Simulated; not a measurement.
```xyz
16
Lattice="0.0000 4.4085 4.4085 4.4085 0.0000 4.4085 4.4085 4.4085 0.0000" Properties=species:S:1:pos:R:3 pbc="T T T"
Ta     0.0000     0.0000     0.0000
Ta     2.2043     2.2043     0.0000
W      2.2043     0.0000     2.2043
Ta     4.4085     2.2043     2.2043
Ta     0.0000     2.2043     2.2043
Ta     2.2043     4.4085     2.2043
Ta     2.2043     2.2043     4.4085
Ta     4.4085     4.4085     4.4085
N      2.2043     2.2037     2.2043
N      4.4091     4.4085     2.2043
N      4.4085     2.2043     4.4085
N      6.6128     4.4085     4.4080
N      2.2043     4.4085     4.4091
N      4.4085     6.6128     4.4085
N      4.4080     4.4085     6.6128
N      6.6128     6.6134     6.6128
```

The mixing enthalpy is taken against the end members in the rock salt type (which need not be the stable form of TaN and WN), relaxed in the same cell and mesh, with TaN and WN held in the symmetric form, which may not be a minimum.

These are PBE (plane waves to 420 eV, PAW) values and carry that method's errors. No spin–orbit coupling; the runs are not spin-polarised. Its k-point mesh 5×5×5, Fermi–Dirac width 0.05 eV.

### Question
Read the composition, order, volume and bond lengths off this relaxed alloy cell, and estimate its mixing enthalpy.

### Answer
A 16-atom cell of (Ta,W)N started in the rock salt structure, site fractions Ta 0.875, W 0.125, short-range order -0.14 in the first shell of the mixed sites (0 is random, a negative value favours unlike neighbours), space group Fm-3m at the end, an ordered arrangement that its symmetry holds.
| Item | Result |
|---|---|
| volume per atom | 10.71 Å³ |
| N–Ta bonds | 2.204 Å on average, from 2.204 to 2.205 (42) |
| N–W bonds | 2.204 Å on average, from 2.204 to 2.204 (6) |
| mixing enthalpy per site of the mixed sublattice | -4 meV |
| departure of the mean lattice parameter from Vegard's line | under 0.15 %, inside the noise of the relaxations |
